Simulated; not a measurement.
# A computed series for TiN: response to strain

Start from TiN in the rock salt structure (space group Fm-3m, No. 225; a = 4.247 Å; relaxed with 0.1 eV smearing). Axes: x, y, z lie along the cube axes.

Strains are applied to the cell and any free atomic positions relax; under stress the whole cell relaxes.

Level of theory: DFT with PBE, PAW potentials and a 420 eV plane-wave cutoff, scalar-relativistic without spin-orbit coupling, earlier PAW set.

Notes on the quantities. energy relative to the base: free energy F.

```tsv
variant	volume per atom	energy relative to the base	pressure
base	9.58 Å³	0 meV/atom	0.0 GPa
isotropic strain −5.31 %	8.13 Å³	+0.250 eV/atom	?
isotropic strain −4.85 %	8.25 Å³	?	56.5 GPa
isotropic strain −4.26 %	8.41 Å³	+155 meV/atom	47.6 GPa
isotropic strain −1.15 %	9.25 Å³	+10 meV/atom	10.3 GPa
uniaxial strain ε_yy = +0.33 %	9.61 Å³	+0.2 meV/atom	-0.9 GPa
uniaxial strain ε_zz = −4.01 %	9.19 Å³	+33 meV/atom	13.5 GPa
tensor shear ε_xy = +1.78 %	9.58 Å³	+6.3 meV/atom	0.1 GPa
uniaxial stress, 2 GPa tension along z	9.60 Å³	+0.2 meV/atom	–
tensor shear ε_xy = +2.74 %	9.57 Å³	+15 meV/atom	0.2 GPa
```

What belongs in the blanks?


- isotropic strain −5.31 %, pressure: 64.0 GPa
- isotropic strain −4.85 %, energy relative to the base: +0.206 eV/atom

Stability under load was not tested beyond the relaxation. All final runs are without spin polarisation. An odd electron count without spin: TiN.
